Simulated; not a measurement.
# RbBr: biaxial strain −2.50 %, plane normal [001], relaxed out of plane

Start from RbBr in the rock salt structure (space group Fm-3m, No. 225; a = 6.843 Å). Axes: x, y, z lie along the cube axes.

One thing is altered: compressive biaxial strain of 2.50 % in the plane normal to [001], as in epitaxy on a mismatched substrate; the out-of-plane cell vector and the atoms relax.

The values are results of PBEsol, PAW, 420 eV (no SOC), not measurements. Settings: 8×8×8 k-points, 0.05 eV Fermi–Dirac smearing.

- Volume per atom: 38.33 Å³ (base 40.06 Å³)
- Space group: I4/mmm (No. 139) (base Fm-3m (No. 225))
- Energy relative to the base (free energy F): +6.5 meV/atom
- Pressure (mean of the normal stresses, compression positive): 0.75 GPa (base 0.01 GPa)
- Band gap: 4.31 eV (base 4.22 eV)
- Gap character: direct at Γ (base direct at Γ)
- Electron mass: 0.34 mₑ out of plane, 0.36 mₑ in plane (at Γ) (base 0.36 mₑ (at Γ))
- Valence-band top at Γ (three highest levels, from the VBM): 0.00, 0.00, -0.04 eV (base 0.00, 0.00, 0.00 eV)
- Valley order (the lowest conduction-band minima on the path, energy above the VBM, named in the base's zone): Γ 4.31 eV; X along [100] 5.41 eV; X along [001] 5.44 eV (base Γ 4.22 eV; X along ⟨100⟩ 5.50 eV)
- Out-of-plane strain: +0.64 %
- Ratio −ε⊥/ε∥: 0.26
- Mean in-plane stress (compression positive): +1.1 GPa

Final structure (turned so that z lies along the plane normal):

```
RbBr
1.0
    4.71796     0.00000     0.00000
    0.00000     4.71796     0.00000
    2.35898    -2.35898     3.44365
Rb Br
1 1
Direct
  0.00000   0.00000   0.00000
  0.50000   0.50000   0.00000
```

Masses are band curvatures over ±0.01 Å⁻¹ around the edge. No phonon test of stability was made. k-point labels follow each cell's own Brillouin zone.
